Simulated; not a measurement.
The parent structure is Ge in the diamond structure (space group Fd-3m, No. 227; a = 5.6746 Å).

Computed with plane-wave PAW DFT at the r2SCAN level (unnamed code 500 eV), no SOC.

Before the change:

```
Property    Value
--------  -------
Band gap  0.36 eV
```

Now apply this change: an isotropic linear strain of −0.27 %, atoms relaxed at fixed cell.

Q: What does the calculation give for the band gap after the change?

A: The band gap goes up by 0.08 eV to 0.44 eV.

Q: What does the calculation give for the hole mass after the change?

A: The hole mass (degenerate bands, along [100]) comes out as 0.021, 0.21, 0.21 mₑ (at Γ).

Masses are band curvatures over ±0.01 Å⁻¹ around the edge. No phonon test of stability was made.
